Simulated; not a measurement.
Start from MoTe2 in the 2H-MoS2 type structure (space group P6_3/mmc, No. 194; a = 3.542 Å, c = 14.182 Å; layered, stacked along the Cartesian z axis).

Structures relaxed with DFT with r2SCAN+rVV10, PAW potentials and a 500 eV plane-wave cutoff, no SOC.

Base:

Simulated powder pattern, Cu Kα1, λ = 1.54056 Å (kinematic, ideal powder, no thermal factors, no anomalous dispersion; the 8 strongest lines at most, above 2 %, up to 2θ = 90°):

| 2θ (°) | I/Imax (%) | hkl |
|---|---|---|
| 12.47 | 31 | (002) |
| 25.10 | 15 | (004) |
| 29.09 | 42 | (100) |
| 34.84 | 100 | (103) |
| 43.42 | 48 | (105) |
| 51.56 | 33 | (110) |
| 63.74 | 17 | (203) |
| 75.87 | 21 | (118) |

The change: Se takes the place of Te on all its sites; the structure is relaxed again.

**Question.** Predict the new powder pattern.

**Answer.** 
Simulated powder pattern, Cu Kα1, λ = 1.54056 Å (kinematic, ideal powder, no thermal factors, no anomalous dispersion; the 8 strongest lines at most, above 2 %, up to 2θ = 90°):

```tsv
2θ (°)	d (Å)	I/Imax (%)	hkl
13.51	6.546	55	(002)
31.22	2.862	40	(100)
37.55	2.394	100	(103)
46.99	1.932	48	(105)
55.56	1.653	30	(110)
69.00	1.360	16	(203)
75.66	1.256	11	(205)
82.97	1.163	19	(118)
```

The indices refer to each structure's own conventional cell; one index is shown for lines that coincide.

No phonon test of stability was made.
